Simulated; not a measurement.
# A computed series for Mg2Si: response to strain

The parent structure is Mg2Si (space group Fm-3m, No. 225).

```xyz
3
Lattice="0.0000 3.1822 3.1822 3.1822 0.0000 3.1822 3.1822 3.1822 0.0000" Properties=species:S:1:pos:R:3 pbc="T T T"
Si     0.0000     0.0000     0.0000
Mg     1.5911     1.5911     1.5911
Mg     4.7733     4.7733     4.7733
```

Cartesian axes are those of the cell as printed.

Strains are applied to the cell and any free atomic positions relax; under biaxial strain the out-of-plane vector relaxes too; under stress the whole cell relaxes.

The values are results of PBE (plane waves to 420 eV, PAW, without spin-orbit coupling), earlier PAW set, not measurements.

Notes on the quantities. energy relative to the base: free energy F; pressure: mean of the normal stresses, compression positive.

```tsv
case	smallest direct gap	band gap	volume per atom	energy relative to the base	pressure
base	1.84 eV	0.22 eV	21.48 Å³	0 meV/atom	0.0 GPa
biaxial strain −3.77 %, plane normal [111], relaxed out of plane	–	(withheld)	(withheld)	(withheld)	(withheld)
biaxial strain −0.74 %, plane normal [111], relaxed out of plane	1.87 eV	0.18 eV	21.23 Å³	+0.9 meV/atom	0.64 GPa
biaxial strain −0.73 %, plane normal [111], relaxed out of plane	1.87 eV	0.18 eV	21.24 Å³	+0.9 meV/atom	0.63 GPa
isotropic strain +5.53 %	0.93 eV	0.17 eV	25.25 Å³	+85 meV/atom	-6.26 GPa
uniaxial stress, 2 GPa tension along x	1.73 eV	0.17 eV	21.76 Å³	+2.6 meV/atom	–
```

Question: What belongs in the blanks?

Answer: 
- biaxial strain −3.77 %, plane normal [111], relaxed out of plane, band gap: zero
- biaxial strain −3.77 %, plane normal [111], relaxed out of plane, volume per atom: 20.26 Å³
- biaxial strain −3.77 %, plane normal [111], relaxed out of plane, energy relative to the base: +26 meV/atom
- biaxial strain −3.77 %, plane normal [111], relaxed out of plane, pressure: 3.7 GPa

A case with no gap was solved on a k-mesh chosen for an insulator, which is coarse for it. Stability under load was not tested beyond the relaxation. The final runs are not spin-polarised. The zero or small gap of Mg2Si can change with the level of theory.

The program is a quantum-chemistry and plane-wave code.
